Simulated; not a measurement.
Results of PBE-D3(BJ) (PAW) for rutile CoF2.

Run with plane-wave cutoff 520 eV, spin-polarised with parallel moments, scalar-relativistic PAW data made under PBE.

Computed at the level's own relaxed cell.

Question: Estimate the equilibrium volume per atom, equilibrium lattice constant a and lattice parameter c that the calculation returns.

Answer: 
* **equilibrium volume per atom**: 11.80 Å³/atom
* **equilibrium lattice constant a**: 4.680 Å
* **lattice parameter c**: 3.232 Å

Note: the magnetic order was assumed, not searched for or taken from measurement; the bulk modulus comes from volumes at which shape and atoms were relaxed.

Static lattice: no zero-point or thermal effects.
